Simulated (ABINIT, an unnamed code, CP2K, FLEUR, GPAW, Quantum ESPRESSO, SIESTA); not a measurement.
SrZn₂ (Imma, 6 atoms in the cell) computed with different codes at matched settings

Self-consistent single point.

```xyz
6
Lattice="-2.3137 3.7728 3.7392 2.3137 -3.7728 3.7392 2.3137 3.7728 -3.7392" Properties=species:S:1:pos:R:3 pbc="T T T"
Sr     0.0000     1.8864     0.3999
Sr     2.3137     1.8864     3.3393
Zn     0.0000     0.5199     4.9626
Zn     2.3137     3.2529    -1.2234
Zn     2.3137    -0.5199     1.2234
Zn     0.0000     4.2927     2.5158
```

All programs got the same cell, k-point mesh and kind of occupations (in the unnamed code's words: kpoints.mp_grid.grid = 4 4 4; scf.occupations.method = fermi_dirac; scf.occupations.width = 0.0073 Ry); potentials, basis and cutoffs are each program's usual ones.

```csv
code,model,pressure (GPa),largest force (eV/Å),k-points,cutoff
CP2K,"PBEsol, GPW, DZVP-MOLOPT-SR-GTH basis, GTH-PBE potentials (GTH_POTENTIALS)",2.28,0.115,36,grid 600 Ry
ABINIT,"PBEsol, PAW (JTH v2.0 PBE PAW, files made for PBE)",1.52,0.109,18,30 Ha
unnamed code,"PBEsol, PAW files made with PBE",1.60,0.113,18,default
Quantum ESPRESSO,"PBEsol, GBRV 1.5 ultrasoft (PBESOL) pseudopotentials",1.29,0.114,18,50 Ry
GPAW,"PBEsol, GPAW PAW datasets PBEsol (made by gpaw-setup)",1.90,0.125,18,850 eV
FLEUR,"PBEsol, all-electron FLAPW (FLEUR), scalar-relativistic valence",–,0.114,18,Kmax 4.3 1/bohr
SIESTA,"GGA PBEsol, numerical atomic orbitals DZP, PseudoDojo PBEsol standard norm-conserving potentials (rewritten from UPF to PSML)",0.34,0.257,44,grid 300 Ry
```

Size of the force on each atom (eV/Å): Sizes of forces hide their directions.

```tsv
code	Sr1	Sr2	Zn3	Zn4	Zn5	Zn6
CP2K	0.115	0.115	0.074	0.074	0.074	0.074
ABINIT	0.109	0.109	0.077	0.077	0.077	0.077
unnamed code	0.113	0.113	0.078	0.078	0.078	0.078
Quantum ESPRESSO	0.114	0.114	0.080	0.080	0.080	0.080
GPAW	0.125	0.125	0.076	0.076	0.076	0.076
FLEUR	0.114	0.114	0.077	0.077	0.077	0.077
SIESTA	0.257	0.257	0.169	0.169	0.171	0.171
```

A dash marks a value that a program does not give, or that is left out as unsure.

The spread over the programs that give each value: pressure within 1.94 GPa; largest force within 0.148 eV/Å.

The starting cell comes from a database of computed structures (which also holds hypothetical and non-ambient phases and stackings), without a prior relaxation at this level. Its lattice was rescaled by a random factor within 2.5 % of one. On the unnamed code's run: Without a gap this mesh is coarse (it stands for a supercell whose shortest vector is 19 Å).

Q: Why do the programs differ, and what cannot be compared?

A: Differences of this kind can come from the potentials, where these differ, and from what each basis and cutoff leave unconverged. The valence holds different numbers of electrons (CP2K 68, ABINIT 68, the unnamed code 68, Quantum ESPRESSO 100, GPAW 68, FLEUR 68, SIESTA 100). The zero of total energies and Fermi levels follows the potentials and each program's conventions, so they are not compared here. CP2K and SIESTA use small atom-centred bases, whose incompleteness enters pressures, forces and empty levels differently from a plane-wave cutoff. FLEUR treats all electrons, but the usual bases taken here (sphere radii, linearisation, local orbitals, empty states) were not tested for convergence, so the values are no reference for the others. The unnamed code's pressure is given at a fixed set of plane waves, as the other plane-wave codes print theirs; with its correction for the finite basis it is 1.64 GPa. The unnamed code's smearing width was typed in Ry to four decimals, so it matches the others to a few per cent. The programs reduce the same mesh by symmetry to different extents, which changes the work and not the result. In the pressure, SIESTA (by 1.22) lies more than 1 GPa from the median of the plane-wave programs. In the largest force, SIESTA (0.257 eV/Å) stands apart from the plane-wave programs (0.109 to 0.125 eV/Å).

The shared mesh is coarse (it stands for a supercell whose shortest vector is 19 Å), so the values are not converged in it.

Left out of this page: Elk (not drawn, or without a comparable value).

Keys are those of the unnamed code.
